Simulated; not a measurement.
Unnamed-code run on Mg₂Pd (I4mm, 3 atoms in the cell): self-consistent single point.

Method of the run: PBEsol, default PAW files made with PBE (plane waves; the unnamed code).

The change in words: lattice scaled by 0.98; basis.ecutrho_ratio: default → 2. Reference geometry:
```xyz
3
Lattice="-1.6281 1.6281 5.0653 1.6281 -1.6281 5.0653 1.6281 1.6281 -5.0653" Properties=species:S:1:pos:R:3 pbc="T T T"
Mg     0.0000     0.0000     6.6068
Mg     0.0000     0.0000     3.5739
Pd     0.0000     0.0000     0.0000
```

Reference input (self-consistent single point, DFT, PBEsol, plane waves, default PAW files made with PBE): basis.ecutwfc = 420 eV; kpoints.mp_grid.grid = 10 10 10; hamiltonian.xc = pbesol; hamiltonian.pseudopotentials = {kind: paw} (the program's default PAW files); scf.occupations.method = fermi_dirac; scf.occupations.width = 0.1 eV. This run's input differs from it in these lines:

Unnamed-code input:
```diff
@@ -3,5 +3,5 @@
   lattice:
-    - [-1.628125, 1.628125, 5.065316]
-    - [1.628125, -1.628125, 5.065316]
-    - [1.628125, 1.628125, -5.065316]
+    - [-1.595562, 1.595562, 4.964010]
+    - [1.595562, -1.595562, 4.964010]
+    - [1.595562, 1.595562, -4.964010]
   atoms:
@@ -12,2 +12,3 @@
   ecutwfc: 420.0 eV
+  ecutrho_ratio: 2
 kpoints:
```

Output (repeated stretches shortened):

```
SCF iter   1: F=—  HF=-10732.241812 eV  |F-HF|=—  |Δ(HF+E_count)|=         —  Δρ=5.15e-3  dr2=1.09e-2  ethr=1.77e-3  ⟨swp⟩=5.0  Hψ=9466  notcnv=0
all-band conjugate gradients solve this SCF's bands
preconditioner: auto → Kerker (q_TF=auto, 2.602 Å⁻¹)
SCF iter   2: F=—  HF=-10732.239459 eV  |F-HF|=—  |Δ(HF+E_count)|=   2.35e-3  Δρ=1.61e-3  dr2=1.57e-3  ethr=2.87e-5  ⟨swp⟩=2.7  Hψ=4922  notcnv=0
SCF iter   3: F=—  HF=-10732.239167 eV  |F-HF|=—  |Δ(HF+E_count)|=   2.92e-4  Δρ=8.57e-4  dr2=5.41e-4  ethr=4.12e-6  ⟨swp⟩=1.1  Hψ=2476  notcnv=0
SCF iter   4: F=—  HF=-10732.239071 eV  |F-HF|=—  |Δ(HF+E_count)|=   9.59e-5  Δρ=4.63e-4  dr2=1.90e-4  ethr=1.42e-6  ⟨swp⟩=1.0  Hψ=2347  notcnv=0
SCF iter   5: F=—  HF=-10732.239011 eV  |F-HF|=—  |Δ(HF+E_count)|=   6.03e-5  Δρ=8.46e-5  dr2=9.39e-6  ethr=5.01e-7  ⟨swp⟩=2.8  Hψ=3838  notcnv=0
SCF iter   6: F=—  HF=-10732.239006 eV  |F-HF|=—  |Δ(HF+E_count)|=   5.23e-6  Δρ=1.24e-5  dr2=1.94e-7  ethr=2.47e-8  ⟨swp⟩=2.7  Hψ=3477  notcnv=0
SCF iter   7: F=-10732.239005 eV  HF=-10732.239005 eV  |F-HF|=4.49e-9  |Δ(HF+E_count)|=   5.17e-8  Δρ=2.78e-6  dr2=6.42e-9  ethr=2.63e-10  ⟨swp⟩=5.0  Hψ=8874  notcnv=0
SCF 1 converged in 7 iterations: F = -10732.239005 eV  dr2 = 6.42e-9
Free energy (F): -10732.239005 eV
Internal energy: -10732.204440 eV  (E = F + TS)
E sigma→0 (E₀):  -10732.221723 eV
Entropy (-TS):   -0.034566 eV (-11.522 meV/atom)
Fermi energy:    11.137824 eV
--- Forces (eV/Å), atoms counted from 1 ---
  atom   1  Mg     0.00000000     0.00000000    -0.18556940
  atom   2  Mg    -0.00000000    -0.00000000     0.08876163
  atom   3  Pd    -0.00000000     0.00000000     0.09679892
--- Stress (GPa, compression-positive) ---
        3.048317       0.000000      -0.000000
        0.000000       3.048317       0.000000
       -0.000000      -0.000000       2.402067
  P = ⅓ Tr σ = 2.8329 GPa (28.329 kbar)
  The stress holds the Pulay correction, which leaves out the density cutoff's part. Without it, at fixed plane waves, as pw.x and ABINIT print it …
settings of this run that can trade accuracy for cost: basis.ecutrho_ratio < 4. Do not mix this run's numbers with those of runs without the same settings …
```

The run converged in 7 iterations. Against the reference run the free energy goes up by 1.8 meV/atom, the pressure goes from -1.97 to 2.83 GPa and the largest force goes from 0.354 to 0.186 eV/Å. These differences mix the compression with the error of the lower density cutoff, which can matter for so small an energy change and for the forces, so they aren't the response to compression alone. The full log also holds: “WARN basis.ecutrho_ratio = 2 (ecutrho = 840 eV) is below the records' recommended cutoff”.

The starting cell comes from a database of computed structures (which also holds hypothetical and non-ambient phases and stackings), without a prior relaxation at this level. Its lattice was rescaled by up to half a per cent. One atom was moved a little off its site on purpose. For this run, on top of that: lattice scaled by 0.98. Spin polarisation is off. The unnamed code's pressure includes its estimate of the finite-basis (Pulay) stress. The density cutoff (840 eV) lies below the one recommended for these files.
